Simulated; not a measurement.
A bare Ti wire along [0001], 31 atoms a period, stretched and compressed along its axis from its relaxed period of 4.576 Å, atoms relaxed at each length.

These are PBE (plane waves to 420 eV, PAW) values and carry that method's errors. Mesh 1×1×14. No spin polarisation, so a magnetic state wasn't tested. Isolated but for its images some 11 Å away. An idealised model, cut from the bulk lattice. Symmetry and one short period hold its shape; lower forms weren't sought. Buckling under compression is shut out by symmetry and the short period. Energies are free energies at a Fermi–Dirac width of 0.05 eV, from the unstrained cell.

```tsv
strain (%)	energy (meV a period)	axial force (nN)
-3.0	…	…
-1.5	+38	-1.83
0.0	0	-0.02
+1.5	…	…
+3.0	+161	+3.72
+6.0	+622	+7.00
```

Q: Complete the blanks.

A: 
- -3.0, energy (meV a period): +156
- -3.0, axial force (nN): -3.62
- +1.5, energy (meV a period): +41
- +1.5, axial force (nN): +1.88
